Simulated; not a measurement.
Ge: stress against strain

Ge (diamond, Fd-3m, 23.909 Å³/atom at rest, cube axes along x, y and z) under a strain ε along a cube axis (axis z), the other axes held. PBE in a plane-wave DFT program (PAW, default set), 420 eV, 14×14×14 Γ-centred mesh, Fermi-Dirac smearing 0.05 eV; ions are relaxed within the symmetry of each cell. Stress is positive for a compressed cell.

Here s stands for strain and y for stress zz.

| strain (%) | stress zz (GPa) |
|---|---|
| -3.00 | ? |
| -1.50 | 1.58 |
| -1.00 | 1.04 |
| -0.50 | 0.51 |
| 0.00 | -0.01 |
| 0.50 | -0.52 |
| 1.00 | -1.02 |
| 1.50 | -1.51 |

Taking a straight line for y over the 7 complete rows: Means: s 0, y 0.010. About the means, the sum of products is -7.2100 and the sum of squares of s is 7.0000; the slope is their ratio. Least squares gives y = 0.010 - 1.0300·s. Residuals (row less fit): 0.025, 0.000, -0.015, -0.020, -0.015, 0.000, 0.025; standard error 0.020 (degrees of freedom: 5). The slope gives the elastic constant C11 = 103 ± 0.8 GPa.

Q: Estimate the missing y (s = -3.00); what did the run itself give?

A: y = 0.010 - 1.0300 × (-3.0) = 3.100 GPa. The calculation gives 3.24 GPa, 0.140 GPa above the prediction (2.9 % of the range of y in the table). The row lies outside the fitted rows, so this is an extrapolation. From the scatter of the fitted rows alone, a prediction at this place has a standard error of 0.032 GPa, so the miss is 4.4 times that.

One order more, fitted to all 13 runs of the series, follows each within 0.01, so the miss is the next term of a smooth law. This level leaves no gap over 0.05 eV at strain -3.00, -0.50, 0.00, 0.50, 1.00, 1.50, where the mesh may be coarse. Rows are the converged runs of the series near zero and its far end; series whose fitted rows scatter by over a few per cent of the range, as at a crossing or softening among them, aren't shown in this form. Most that stay on the fit to the last digits aren't either.
